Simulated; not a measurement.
A computed series for Na: response to strain

Start from Na in the bcc (W type) structure (space group Im-3m, No. 229; a = 4.199 Å; relaxed with 0.1 eV smearing). Axes: x, y, z lie along the cube axes.

Strains are applied to the cell and any free atomic positions relax.

All numbers come from plane-wave PAW DFT at the PBE level (unnamed code 420 eV), without spin-orbit coupling.

Notes on the quantities. energy relative to the base: free energy F.

| variant | energy relative to the base | volume per atom |
|---|---|---|
| base | 0 meV/atom | 37.02 Å³ |
| tensor shear ε_xy = +0.29 % | 0.0 meV/atom | 37.02 Å³ |
| tensor shear ε_xy = +0.86 % | +0.2 meV/atom | 37.02 Å³ |
| tensor shear ε_xy = +2.00 % | +1.2 meV/atom | 37.01 Å³ |
| tensor shear ε_xy = +1.43 % | +0.6 meV/atom | 37.02 Å³ |
| tensor shear ε_xy = +0.57 % | +0.1 meV/atom | 37.02 Å³ |
| tensor shear ε_xy = +1.14 % | +0.4 meV/atom | 37.02 Å³ |
| tensor shear ε_xy = +1.71 % | +0.8 meV/atom | 37.01 Å³ |

Stability against distortions was not tested.
